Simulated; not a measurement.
**Unnamed-code run on MoS₂ (P1, 6 atoms in the cell): self-consistent single point**

Method: HSE06, default PAW files made with PBE (plane waves; the unnamed code).

The input file:

Unnamed-code input:
```yaml
crystal:
  lattice:
    - [3.192240, 0.000000, 0.000000]
    - [-1.596120, 2.764561, 0.000000]
    - [0.000000, 0.000000, 13.378290]
  atoms:
    - { symbol: Mo, position: [0.696148, 0.364842, 0.253956] }
    - { symbol: Mo, position: [0.303719, 0.633678, 0.750033] }
    - { symbol: S, position: [0.658908, 0.339452, 0.628816] }
    - { symbol: S, position: [0.308028, 0.643412, 0.364397] }
    - { symbol: S, position: [0.328257, 0.658852, 0.128173] }
    - { symbol: S, position: [0.704939, 0.359763, 0.874626] }
basis:
  ecutwfc: 30.9 Ry
kpoints:
  mp_grid:
    grid: [5, 5, 1]
hamiltonian:
  xc: hse06
  pseudopotentials:
    kind: paw
scf:
  occupations:
    method: fixed
output:
  forces: true
  eigenvalues: true
  stress: true
```

Output, abridged:

```
WARN output.stress: scf.convergence.dr2_threshold = 1e-7 eV (the SCF's general default) is looser than the 6e-10 eV advised for a printed stress (1e-10 eV for …
WARN output.stress: scf.exx.energy_threshold = 1e-6 eV is looser than the 6e-8 eV advised for a stress under a hybrid functional (1e-8 eV for each atom of the …
WARN dft: RAYON_NUM_THREADS=1 ignored (pool sized by the plan → 1); use --threads N
Pseudopotentials: kind: paw
Pseudopotential: Mo, paw, valence charge 14
Pseudopotential: S, paw, valence charge 6
davidson cushion auto → on  (no smearing: the cushion is to keep the highest requested band from converging to the state above it …
Crystal: 6 atoms, lattice volume = 118.065 Å³
Basis set: ecut = 420.4159175005146 eV, 2325 PW (Γ), exchange–correlation on 48×48×180 points (8 copies of the dense FFT grid, shifted against one another)
Bands: 32, of which v1, the nominal top of the filled ones, is band 26 counted from 1 (25 counted from 0)
Symmetry: 1 space group operations
Space group: P1 (ITA 1), of the structure as read, at distance tolerance 4.9e-5 Å
k-points: 13 of 25 (time reversal used)
PAW frozen core: Mo, regenerated for the run's functional, and the local potential with it
PAW frozen core: S, regenerated for the run's functional, and the local potential with it
Initial density: superposition of atomic densities (neutral atoms: chi_scale 0, normalization atom), corrected by the library's trained network
Initial wavefunctions: pseudopotential atomic-orbital guess
Eigensolver: davidson
Functional: x = pbe(κ = 0.804, μ = 0.2195149727645171), c = pbe(β = 0.06672455060314922), warm-up for x = pbe(κ = 0.804, μ = 0.2195149727645171) + 0.25 (exact − pbe) at short range (hse, ω = 0.20786987370883472 Å⁻¹), c = pbe(β = [...]
   [... inner SCF lines left out ...]
SCF 1 stopped early in 6 iterations: F = -13524.893938 eV  dr2 = 1.35e-5
Functional: x = pbe(κ = 0.804, μ = 0.2195149727645171) + 0.25 (exact − pbe) at short range (hse, ω = 0.20786987370883472 Å⁻¹), c = pbe(β = 0.06672455060314922); HSE06 as pw.x's `hse` composes it (authors' and Libxc's form: `xc: wpbeh`)
Exchange kernel: α = 0.2500, screened, ω = 0.2079 Å⁻¹, Wigner–Seitz truncation, v(0) = 1022.7444 eV·Å³, q-mesh 5×5×1, nearest image of the exchange supercell L = 13.38 Å, pair-density grid 15×15×60, without the augmentation charges, whose exchange [...]
SCF 2 stopped early in 10 iterations: F = -13530.730713 eV  dr2 = 3.80e-6
hybrid outer 1: dexx = +2.236e-2 eV, tail = 3.01e-5 eV
Exchange kernel: α = 0.2500, screened, ω = 0.2079 Å⁻¹, Wigner–Seitz truncation, v(0) = 1022.7444 eV·Å³, q-mesh 5×5×1, nearest image of the exchange supercell L = 13.38 Å, pair-density grid 15×15×60, without the augmentation charges, whose exchange [...]
SCF 3 converged in 8 iterations: F = -13530.730706 eV  dr2 = 1.84e-9
hybrid outer 2: dexx = +1.164e-6 eV, tail = 1.91e-8 eV, Δε = 1.64e-3 eV (about 4.18e-5 eV left of the loop's levels), ΔF = 2.71e-3 eV/Å (tail 5.47e-4)
hybrid SCF converged: 2 outer / 18 inner (+6 warm-up), last move |dexx| = 1.16e-6 eV, tail = 1.91e-8 eV
Stability not checked (fock_operator)
Free energy (F): -13530.730706 eV
Frozen-core exchange: fock
Harris-Foulkes:  -13530.730706 eV  (|F-HF|=4.80e-10)
Internal energy: -13530.730706 eV  (E = F + TS)
E sigma→0 (E₀):  -13530.730706 eV
Fermi energy:    8.729834 eV
--- Per-component energies (eV) ---
  E_band       = -475.498452
  E_kinetic    = 1300.768183
  E_local      = -4513.312566  (includes V_loc(G=0)·N_el)
  E_nonlocal   = 393.889024
  E_hartree    = 1767.195482
  E_xc         = -604.805940
  E_vxc        = -643.407831  (∫ρ·V_xc dr)
  E_exx        = -128.052321  (= α·E_x^exact, valence–valence)
  E_paw        = -8827.400599  (= ΣΔE_a)
  E_vpaw       = -291.721730  (= ΣTr[D̂ρ^β])
  E_aug_tail   = 0.000091  (compensation charges beyond the density's cutoff)
  E_ewald      = -2917.760176
  E_core_change = -1.251883  (= ΣΔE_core)
  E_smearing   = -0.000000  (= −TS)
  E_closure    = -0.000000  (closes the sum)
  Σ components = -13530.730706   (vs F -13530.730706, Δ=-1.82e-12)
--- Forces (eV/Å), atoms counted from 1 ---
  atom   1  Mo    -1.50844023    -2.58571098    -3.31475536
  atom   2  Mo     1.06068258     2.24984521     0.30599530
  atom   3  S     -0.03175262    -0.96481230     1.57744081
  atom   4  S      1.17664472     1.71236678     1.20072604
  atom   5  S      0.33218617     0.87392798     2.12307826
  atom   6  S     -1.02932912    -1.28560034    -1.89258198
  max |Σ_I F_I| component: 9.69e-5 eV/Å
--- Stress (GPa, compression-positive) ---
       -4.324314       0.575106      -0.644002
        0.575105      -7.212916       0.653912
       -0.644002       0.653912      -9.504176
  P = ⅓ Tr σ = -7.0138 GPa (-70.138 kbar)
  The stress holds the Pulay correction. Without it, at fixed plane waves, as pw.x and ABINIT print it: P = -7.0311 GPa
--- Band table (eV; the first three rows and the last of 13) ---
  k-point 0: bands = ["-56.5654", "-56.5650", "-29.3019", "-29.2716", "-29.0717", "-29.0220", "-29.0203", "-28.9962", "-7.2933", "-7.0005", "-5.9618", "-5.7469", "1.8075", "2.4721", "5.1340", "5.2060", "5.3867", "5.7422", "5.9657", "6.3292", [...]
  k-point 1: bands = ["-56.5507", "-56.5507", "-29.2771", "-29.2461", "-29.1723", "-29.1401", "-29.1033", "-29.0537", "-6.7245", "-6.4331", "-5.6381", "-5.4494", "2.3964", "3.0415", "4.1102", "4.5701", "4.7956", "5.1368", "5.4830", "5.8653", [...]
  k-point 2: bands = ["-56.5275", "-56.5268", "-29.4122", "-29.3666", "-29.2296", "-29.2043", "-29.1568", "-29.1067", "-5.6482", "-5.3178", "-4.9658", "-4.8469", "2.1138", "2.5038", "3.1806", "3.3119", "3.5612", "3.9907", "4.5677", "5.0443", [...]
  k-point 12: bands = ["-56.5312", "-56.5304", "-29.3981", "-29.3280", "-29.2276", "-29.2042", "-29.1394", "-29.1097", "-5.7939", "-5.4608", "-5.2665", "-5.1452", "2.6425", "3.0691", "3.8333", "4.0863", "4.1620", "4.3555", "4.4388", "4.7538", [...]
```

The run converged, with 24 iterations in all over 3 SCF loops.

The starting cell comes from a database of computed structures (which also holds hypothetical and non-ambient phases and stackings), without a prior relaxation at this level. Its atoms were displaced at random from the sites of space group no. 194. The pressure of about -7 GPa belongs to this displaced geometry: the displacements add to the stress, so it doesn't tell how far the cell is from its equilibrium volume with relaxed atoms. Forces in this geometry exceed 1 eV/Å. The unnamed code's pressure includes its estimate of the finite-basis (Pulay) stress.

Cost on one core of a shared machine: roughly 50 s.
